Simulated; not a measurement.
Gap of a bare LiF wire along [100], square section, 8 atoms a period at several levels, all on one geometry.

Levels: PBE (plane waves to 420 eV, PAW); r2SCAN (plane waves to 500 eV, PAW); HSE06. Unmarked values and the geometry are of the first. Mesh 1×1×8. No spin polarisation. Periodic along z alone, with about 11 Å of vacuum beside it. An idealised model, cut from the bulk lattice. Only distortions within the start's symmetry and period were free. HSE06 ran on a 1×1×5 mesh and at PBE's edge points.

```
level   gap (eV)
------  --------
PBE         6.81
r2SCAN       [?]
HSE06       8.60
```

### Question
What belongs in the gaps?

### Answer

- r2SCAN, gap (eV): 7.71
